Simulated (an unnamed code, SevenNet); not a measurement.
For AgSbTe2 (R-3m, No. 166, 4 atoms in the primitive cell; a and c are those of the hexagonal cell; start mp-12360), the machine-learned potential SevenNet-l3i5 (trained on PBE and PBE+U data) gives:

lattice constant a: 4.356 Å
lattice parameter c: 20.978 Å

What does r²SCAN-D4 (unnamed code, PAW) give for the same quantities?


- lattice constant a: 4.316 Å (falls by 0.9 %)
- lattice parameter c: 20.746 Å (drops by 1.1 %)

Changes are worked out from the printed values.

Unless a cell is named, each level is at its own relaxed cell (SevenNet-l3i5 28.73, r²SCAN-D4 27.89 Å³/atom).

Caveats: the relaxation could not lower the start's symmetry, so the cell can be a saddle point above a distorted one (SevenNet-l3i5, r²SCAN-D4). The unnamed code's density-functional and Hartree–Fock values are scalar-relativistic unless marked +SOC, with PAW data made under PBE.

A start named mp-… is a Materials Project structure, which need not be a measured phase.
